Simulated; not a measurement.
Starting structure for a constructed model of the (111) surface of fcc Rh, a layer of Pt in place of the second plane (bottom of the slab: a bare face, its two planes held).

```yaml
crystal:
  lattice:
    - [2.70822, 0.00000, 0.00000]
    - [-1.35411, 2.34539, 0.00000]
    - [0.00000, 0.00000, 27.00000]
  atoms:
    - { symbol: Rh, position: [0.33333, 0.66667, 0.29659] }
    - { symbol: Rh, position: [0.66667, 0.33333, 0.37849] }
    - { symbol: Rh, position: [0.00000, 0.00000, 0.46038] }
    - { symbol: Rh, position: [0.33333, 0.66667, 0.54228] }
    - { symbol: Pt, position: [0.66667, 0.33333, 0.62285] }
    - { symbol: Rh, position: [0.00000, 0.00000, 0.70341] }
```

Method: PBE (plane waves to 420 eV, PAW).

Slab: 6 atoms, 11.0 Å thick at the start with caps and adatoms (thin: gaps and levels are the slab's own); k 16x16x1, smearing 0.1 eV, dipole-corrected; 2 atoms held, the rest relaxed; held to the start's symmetry, so lower structures may exist; no spin, no spin-orbit, no U. Held atoms (counted from 1): 1, 2.

Q: Which atoms move most when this structure relaxes, how far, and what energy is gained?

A: the energy falls by 0.081 eV. In PBE it lies 0.06 eV a 1x1 cell over the lowest computed structure of the same composition (a layer of Pt in place of the third plane). Moves over a fifth of the largest (Å, atoms counted from 1):

```csv
atom,Δx,Δy,Δz
Rh6,0.00,0.00,0.18
Pt5,0.00,0.00,0.09
```

Path of the relaxation:

| step | E − E_final (eV) | largest force component (eV/Å) |
|---|---|---|
| 1 | 0.081 | 0.851 |
| 2 | 0.009 | 0.234 |
| 3 | 0.000 | 0.036 |
| 4 | 0.000 | 0.004 |
